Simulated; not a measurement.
Start from CuI in the zinc blende structure (space group F-43m, No. 216; a = 6.0789 Å). Axes: x, y, z lie along the cube axes.

Computed with PBE, PAW, 420 eV (no spin-orbit coupling).

For the base:

The band gap comes out as 1.10 eV.

Perturbation: tensor shear ε_xy = +1.86 % (engineering shear γ = 0.0372); the atoms relax in the strained cell.

Task: What happens to the band gap?

Result: The band gap shrinks by 0.03 eV, from 1.10 eV to 1.07 eV.

Task: Predict the new stress.

Result: The stress (xx, yy, zz, yz, xz, xy; compression positive) amounts to (0.00, 0.00, 0.00, 0.00, 0.00, -0.81) GPa.

With I present, leaving out spin-orbit coupling can change the band edges. Whether these cells are dynamically stable was not tested. All final runs are without spin polarisation.
